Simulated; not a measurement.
# What O → Se does to ZnSO4

Take ZnSO$_{4}$ (space group F-43m, No. 216; a = 7.795 Å) as the base. This is a cubic cristobalite-like form whose symmetry holds the S–O–Zn bridges straight, not the ordinary orthorhombic phase.

The change: Se takes the place of O on all its sites; the structure is relaxed again from the symmetric start, so the F-43m symmetry is kept and holds the S–Se–Zn bridges straight. The volume and gap below belong to this constrained structure; bent bridges were not tried.

Level of theory: PBEsol, PAW, cutoff 420 eV, scalar-relativistic without spin-orbit coupling, earlier PAW set. k-mesh 8×8×8 (Γ-centred); smearing 0.05 eV (Fermi–Dirac), for the changed cell.

The volume per atom rises by 32.65 Å³, from 19.74 Å³ to 52.39 Å³ and the density falls by 0.08 g/cm³ (2.26 g/cm³ → 2.18 g/cm³). The lattice parameter a rises by 2.998 Å to 10.793 Å with the space group held at F-43m (No. 216). The shortest interatomic distance grows by 0.7944 Å, from 1.472 Å to 2.267 Å and the band gap becomes zero (base: 4.50 eV).

Final structure:

```xyz
6
Lattice="0.0000 5.3965 5.3965 5.3965 0.0000 5.3965 5.3965 5.3965 0.0000" Properties=species:S:1:pos:R:3 pbc="T T T"
Zn     2.6983     2.6983     2.6983
S      0.0000     0.0000     0.0000
Se     1.3087     4.0878     4.0878
Se     4.0878     4.0878     1.3087
Se     4.0878     1.3087     4.0878
Se     1.3087     1.3087     1.3087
```

Whether these cells are dynamically stable was not tested. As relaxed here, ZnSe4S is a hypothetical phase, not in the database extracts checked. The final runs are not spin-polarised. The zero or small gap of ZnSe4S can change with the level of theory.
